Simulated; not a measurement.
## How the band gap of CsCl-type CoAl moves with the method

No measured value is used here.

```csv
level (code),value (eV),cell (Å³/atom)
LDA,0.00,11.71
PBE,0.00,11.71
r²SCAN,0.00,11.71
B3LYP (VWN-RPA form),0.00,11.37
Hartree–Fock,3.05 (indirect),11.51
```

Computed values are for a static lattice. A gap of zero means that the bands touch or overlap; how far they overlap is not shown. The crystal itself was run without spin with LDA, PBE, r²SCAN, B3LYP (VWN-RPA form), Hartree–Fock; a magnetic state was not tried in these runs. B3LYP (VWN-RPA form): the run has no spin polarisation, so it can have missed a magnetic state. Values are at the measured cell; B3LYP (VWN-RPA form) at the level's own relaxed cell; Hartree–Fock at the level's own equilibrium cell. Cutoffs and k meshes differ between the levels. The program's density-functional and Hartree–Fock values are scalar-relativistic unless marked +SOC, with PAW data made under PBE.

The program is a code for electronic structure.
